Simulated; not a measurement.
The reference is BP in the zinc blende structure (space group F-43m, No. 216; a = 4.548 Å).

The other end (x = 1) is AuB in the zinc blende structure (space group F-43m, No. 216; a hypothetical phase, not in the database extracts checked): 15.45 Å³/atom, gap zero; this end may not be an ambient phase.

Method: PBE (PAW, scalar-relativistic without spin-orbit coupling), earlier PAW set.

Base values:

The volume per atom is 11.76 Å³.

The change: Au replaces 50.0 % of the P, ordered in a cell of 4 atoms (starting symmetry R3m) and fully relaxed.

Starting cell:

```yaml
crystal:
  lattice:
    - [-2.38733, 2.38733, 0.00000]
    - [-2.38733, 0.00000, -2.38733]
    - [-4.77466, -2.38733, 2.38733]
  atoms:
    - { symbol: Au, position: [0.12500, 0.12500, 0.62500] }
    - { symbol: P, position: [0.62500, 0.62500, 0.12500] }
    - { symbol: B, position: [0.00000, 0.00000, 0.00000] }
    - { symbol: B, position: [0.50000, 0.50000, 0.50000] }
```

Problem. What does the calculation give for the volume per atom and mixing energy after the change?

Solution. The volume per atom grows by 1.50 Å³, from 11.76 Å³ to 13.26 Å³; the mixing energy amounts to +0.06 eV/atom (to 0.01 eV only: unlike meshes or grids) (against an end that may be hypothetical).

Each cell is one ordered arrangement of few atoms, which overstates ordering effects compared with a random alloy. No phonon test of stability was made. The final runs are not spin-polarised.
